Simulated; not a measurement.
Model: C(100) 2x1 dimer surface, 2 rows of 3 dimers, 6 layers, bottom layer H-capped and fixed, every top atom capped by H; cell 10.1 x 7.5 Å; about 4 Å thick over the host's atoms, 24 atoms held. Level of theory: PBE-D3(BJ) (plane waves to 420 eV, PAW). Sampling: 1x2x1 k points. The slab states were run without spin polarisation. No Hubbard U. A thicker slab, a larger cell or a denser mesh can move such energies by a tenth of an eV or more. No zero-point or entropy terms are included. Each state was relaxed from one prepared geometry.

One TiF4 a cell is brought to C(100)-2x1:H. Relaxed result near the molecule:

| atom | x (Å) | y (Å) | z (Å) |
|---|---|---|---|
| H(14) | 3.134 | 0.629 | 7.372 |
| H(30) | 3.131 | 3.144 | 7.371 |
| H(46) | 3.134 | 5.659 | 7.372 |
| H(63) | 5.666 | 0.626 | 7.369 |
| H(78) | 8.161 | 3.144 | 7.372 |
| H(79) | 5.659 | 3.144 | 7.360 |
| H(95) | 5.666 | 5.662 | 7.369 |
| Ti(a0) | 5.329 | 3.129 | 10.182 |
| F(a1) | 4.582 | 4.592 | 9.542 |
| F(a2) | 4.538 | 1.695 | 9.530 |
| F(a3) | 5.115 | 3.121 | 11.929 |
| F(a4) | 7.058 | 3.107 | 9.845 |

Question: What is the adsorption energy against the free TiF4 and the slab before, and how much of it is dispersion?

Answer: -0.26 eV (negative: bound); the D3 term gives -0.27 eV of it. Its closest contacts to the rest of the cell: F(a1)...H(95) 2.65 Å, F(a2)...H(63) 2.66 Å, F(a4)...H(78) 2.71 Å.

Here TiF4 is the monomer.
